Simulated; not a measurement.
Consider the following.

```yaml
crystal:
  lattice:
    - [3.87702, 0.00000, 0.00000]
    - [0.00000, 3.87702, 0.00000]
    - [0.00000, 0.00000, 3.87703]
  atoms:
    - { symbol: Ba, position: [0.50000, 0.50000, 0.57200] }
    - { symbol: Ti, position: [0.00000, 0.00000, 0.07200] }
    - { symbol: O, position: [0.00000, 0.50000, 0.07200] }
    - { symbol: O, position: [0.50000, 0.00000, 0.07200] }
    - { symbol: O, position: [0.00000, 0.00000, 0.57200] }
```

Calculation: PBEsol with spin-orbit coupling, rigid bands (plane waves, PAW). Condition of this run: hydrostatic pressure 15 GPa with spin-orbit coupling (the target of the relaxation). Geometry: cell and atoms relaxed with PBEsol, then loaded as said.

### Question
What conductivity effective mass do dilute holes have at 300 K?

### Answer
1.03 mₑ.

### Question
Predict the electron conductivity mass (n e² τ/σ) at 300 K, by direction if it differs.

### Answer
0.64 mₑ.

### Question
And the band gap?

### Answer
1.87 eV at this level; semilocal functionals usually fall short of the measured gap.

Rigid bands, one relaxation time for all states, no polarons.

BaTiO3 under load (space group Pm-3m) is not the form stable at room temperature and pressure; it is a metastable, high-pressure, high- or low-temperature or hypothetical form.
